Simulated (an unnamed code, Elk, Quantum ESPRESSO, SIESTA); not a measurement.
## Code comparison for CaGaSiH (P3m1, 4 atoms in the cell)

Self-consistent single point.

```xyz
4
Lattice="4.0911 0.0000 0.0000 -2.0455 3.5430 0.0000 0.0000 0.0000 4.7628" Properties=species:S:1:pos:R:3 pbc="T T T"
Ca     0.0000     0.0000     0.0000
Ga     2.0456     1.1810     2.6519
Si     0.0000     2.3620     2.0656
H      2.0456     1.1810     4.4056
```

Shared settings, as the unnamed code writes them: kpoints.mp_grid.grid = 6 6 5; magnetization.spin_orbit = true; scf.occupations.method = fermi_dirac; scf.occupations.width = 0.02 eV. Potentials and cutoffs stand in the table.

```tsv
code	model	pressure (GPa)	largest force (eV/Å)	gap on the mesh (eV)	cutoff
Quantum ESPRESSO	PBEsol, spin-orbit coupling, PseudoDojo fully relativistic norm-conserving (PBESOL) pseudopotentials	-2.32	0.028	0.390	80 Ry
unnamed code	PBEsol with spin-orbit coupling, PAW files made with PBE	-2.36	0.034	–	default
SIESTA	GGA PBEsol with spin-orbit coupling, numerical atomic orbitals DZP, PseudoDojo PBEsol fully relativistic norm-conserving potentials (rewritten from UPF to PSML)	–	0.106	0.523	grid 400 Ry
Elk	PBEsol, spin-orbit coupling in second variation, all-electron FP-LAPW, Elk's shipped species files, default APW+lo basis	–	–	0.397	rgkmax 7
```

Size of the force on each atom (eV/Å): Sizes of forces hide their directions.

```json
[
 {"code": "Quantum ESPRESSO", "Ca1": "0.024", "Ga2": "0.025", "Si3": "0.028", "H4": "0.022"},
 {"code": "unnamed code", "Ca1": "0.026", "Ga2": "0.022", "Si3": "0.034", "H4": "0.014"},
 {"code": "SIESTA", "Ca1": "0.002", "Ga2": "0.044", "Si3": "0.106", "H4": "0.066"}
]
```

A dash marks a value that a program does not give, or that is left out as unsure.

The unnamed code's gap on the mesh, found by counting bands, is 0.387 eV; it is left out of the table and of the spread below. The unnamed code's pressure in the table lacks the Pulay correction for its finite basis; with it, the pressure is -2.32 GPa.

Gaps are read on the mesh.

The spread over the programs that give each value: pressure within 0.04 GPa (from the missing Pulay correction, as the corrected value agrees with Quantum ESPRESSO's to the digits shown); largest force within 0.078 eV/Å; gap on the mesh within 0.133 eV.

SIESTA uses small atom-centred bases, whose incompleteness enters pressures, forces and empty levels differently from a plane-wave cutoff. Elk treats all electrons, but the usual bases taken here (sphere radii, linearisation, local orbitals, empty states) were not tested for convergence, so the values are no reference for the others. In the force vectors, SIESTA (by 0.084) lies more than 0.08 eV/Å from the median of the plane-wave programs.

The starting cell comes from a database of computed structures (which also holds hypothetical and non-ambient phases and stackings), without a prior relaxation at this level.

Keys are those of the unnamed code.
